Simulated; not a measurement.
This concerns the reaction energy. Reaction: 1/2 SnO2 (rutile) + H2 (gas) → 1/2 Sn (white tin) + H2O (gas). The sign is products less reactants.

SnO2 (rutile, P4₂/mnm), 6 atoms in the cell. Conventional cell: a = 4.827 Å, b = 4.827 Å, c = 3.238 Å, α = 90.00°, β = 90.00°, γ = 90.00°.

Method: PAW, neutral cells at 0 K with nuclei at rest, on structures from PBE. The program runs with its PAW set soft_1. Other levels take these structures. HSE06 runs on coarser k-point meshes, mended by the PBE difference between the two meshes. Some cells are metallic or hold partly filled levels, where a hybrid on a coarse mesh is less sure. The lattices are those relaxed with PBE, so at other levels the solids can be strained, which adds to the spread. A dispersion term (D3(BJ), or D4 for r2SCAN) was computed beside these levels and is taken off wherever the name lacks it. The runs are scalar-relativistic, without spin-orbit coupling.

Levels: PBE, PBEsol, r2SCAN, r2SCAN+D4, HSE06, HSE06+D3(BJ).

### Question
Do the levels agree on the sign?

### Answer
downhill: PBE (-0.07); too close to call: PBEsol (-0.04), HSE06 (-0.05); uphill: r2SCAN (0.36), r2SCAN+D4 (0.43), HSE06+D3(BJ) (0.06) (values in eV; within 0.05 eV of zero counts as too close to call). The levels span 0.50 eV, from PBE (-0.07) to r2SCAN+D4 (0.43). They disagree on the sign.
